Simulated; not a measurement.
Results of PBE+SOC (PAW) for fluorite HgF2.

Settings: plane-wave cutoff 520 eV, PAW data made under PBE.

Computed at the level's own relaxed cell.

### Question
Estimate the volume per atom and equilibrium lattice constant a that the calculation returns.

### Answer

- volume per atom = 14.95 Å³/atom
- equilibrium lattice constant a = 5.640 Å

Note: the volume lies 6 % above that of the published cell.

The computed numbers hold no vibrational or temperature effects.

Computing time: very roughly 2.6 core-minutes.
